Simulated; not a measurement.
```xyz
32
Lattice="-6.0410 6.0410 6.0410 6.0410 -6.0410 6.0410 6.0410 6.0410 -6.0410" Properties=species:S:1:pos:R:3 pbc="T T T"
Ga     6.1214     3.1246    -2.9612
Ga     6.1002     0.0804     0.1041
Ga     6.1048    -3.0843     3.0843
Ga     2.9567     6.1048    -2.9567
Ga    -0.1041     0.0593    -0.0804
Ga     2.9401     3.1246    -0.0593
Ga     2.9401    -0.1041     3.0797
Ga     6.1002     2.9401     2.9164
Ga     2.9567    -3.0843     5.9772
Ga     0.0804     5.9368    -0.0593
Ga    -0.1041     2.9612     3.1009
Ga     3.1246     6.1002     3.1009
Ga     0.0638     0.0638     5.9772
Ga     2.9612     2.9401     6.1451
Ga    -3.0797     6.1214     2.9164
Ga    -2.9164     2.9612     5.9606
As     1.5102    -1.5102     4.5800
As     7.6005     1.5102     1.5102
As     1.5102     4.5307    -1.5595
As    -1.5102     1.4610     4.5307
Sb     1.4628     1.5102     1.5102
Sb     4.5657     4.5657     1.4752
Sb     4.5307     1.4628     4.5307
Sb    -4.5307     4.5307     4.4833
Sb    -1.5452     4.4957     1.4752
Sb     1.5577     7.5512     1.5102
Sb     1.5102     4.5307     4.5781
As     4.5307    -4.4815     4.5307
As     1.4610     1.5102     7.5512
Sb     4.4957     4.5657    -4.4957
Sb     4.5307     1.5577    -1.5102
Sb     4.5657    -1.5452     1.5452
```

The mixing enthalpy is taken against the end members in the zinc blende type, relaxed in the same cell and mesh.

These are PBE (plane waves to 420 eV, PAW) values and carry that method's errors. Spin–orbit coupling is left out; with elements this heavy it can move edges by tenths of an eV. Its k-point mesh 3×3×3, Fermi–Dirac width 0.01 eV.

Question: Give the composition and order of this alloy cell, and its volume, bond lengths, mixing enthalpy and gap.

Answer: A 32-atom cell of Ga(As,Sb) started in the zinc blende structure, site fractions As 0.375, Sb 0.625, short-range order -0.07 among the nearest mixed sites (0 is random, a negative value favours unlike neighbours), space group I2_13 at the end, an ordered arrangement that its symmetry holds.
```
Quantity                                                                                                Value
----------------------------------------------------------  -------------------------------------------------
volume per atom                                                                                      27.56 Å³
Ga–Sb bonds (within 1.22 times the sum of covalent radii)        2.671 Å on average, from 2.660 to 2.693 (40)
As–Ga bonds (within 1.22 times the sum of covalent radii)        2.529 Å on average, from 2.504 to 2.554 (24)
mixing enthalpy per site of the mixed sublattice                                                       39 meV
departure of the mean lattice parameter from Vegard's line  under 0.15 %, inside the noise of the relaxations
PBE gap over the mesh and listed points off it                                            closed or nearly so
```
